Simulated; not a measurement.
```xyz
24
Lattice="4.0561 0.0000 0.0000 0.0000 4.0561 0.0000 0.0000 0.0000 33.4913" Properties=species:S:1:pos:R:3 pbc="T T T"
Cd     0.0000     0.0000     0.1486
Se     2.0280     2.0280     0.0180
Cd     2.0280     2.0280     2.8684
Se     0.0000     0.0000     2.9521
Cd     0.0000     0.0000     5.8320
Se     2.0280     2.0280     5.7794
Cd     2.0280     2.0280     8.6360
Se     0.0000     0.0000     8.6886
Cd     0.0000     0.0000    11.5996
Se     2.0280     2.0280    11.5159
Cd     2.0280     2.0280    14.3194
Se     0.0000     0.0000    14.4500
Li     0.0000     0.0000    17.2284
Br     2.0280     2.0280    17.3062
Li     2.0280     2.0280    19.9941
Br     0.0000     0.0000    19.9604
Li     0.0000     0.0000    22.6313
Br     2.0280     2.0280    22.6472
Li     2.0280     2.0280    25.3280
Br     0.0000     0.0000    25.3120
Li     0.0000     0.0000    27.9652
Br     2.0280     2.0280    27.9989
Li     2.0280     2.0280    30.7309
Br     0.0000     0.0000    30.6531
```

Calculation: PBE (plane waves to 420 eV, PAW). No spin–orbit coupling; PBE gaps are too small against experiment. Its k-point mesh 8×8×1, Fermi–Dirac width 0.01 eV.

Problem. This cell holds two materials in layers. Name them, and give its gap.

Solution. A (001) superlattice of 6 layers of CdSe and 6 of LiBr (both in the rock salt type), in-plane lattice that of CdSe; the cell holds Cd6Se6Li6Br6 (CdSe held in this type, which need not be the stable form).
```
Item                                                                                                   Value
-----------------------------------------------------------------------  -----------------------------------
strain of bulk LiBr held on this lattice, in plane and along the normal                +4.10 %, then -3.01 %
PBE gap of the superlattice over the mesh and listed points off it       closed, bands overlapping by 0.2 eV
```
